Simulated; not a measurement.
Functionals compared on the (001) surface of TaAs in its 1x1 cell (cut with top plane As, bottom plane Ta), outermost plane spacing 0.97 Å in the ideal cut, in the program (plane waves, PAW). The structure was relaxed with PBE; the other rows are single points on it, each with its references at the same level. Cutoff 420 eV (500 eV for r2SCAN). The surface energy is the mean of two unlike faces.

Set-up: 8 atoms, As4Ta4, 9.8 Å thick at the start (thin: gaps and levels are the slab's own); mesh 11x11x1; 0.1 eV smearing; dipole correction on; all atoms relaxed; symmetry of the start imposed; no spin, no spin-orbit, no U. These notes are the PBE run's.

```csv
functional,surface energy (J/m²),work function of the top face (eV),rough cost of the single point
PBE,2.12,5.18,–
LDA,?,?,around 70 core-seconds (rough)
PBEsol,2.39,5.25,around 70 core-seconds (rough)
RPBE,1.95,5.08,roughly 60 core-seconds
r2SCAN,2.30,5.41,around 2.2 core-minutes (rough)
```

Problem. What belongs in the gaps?

Solution. 
- LDA, surface energy (J/m²): 2.49
- LDA, work function of the top face (eV): 5.43

The program is a code for electronic structure.
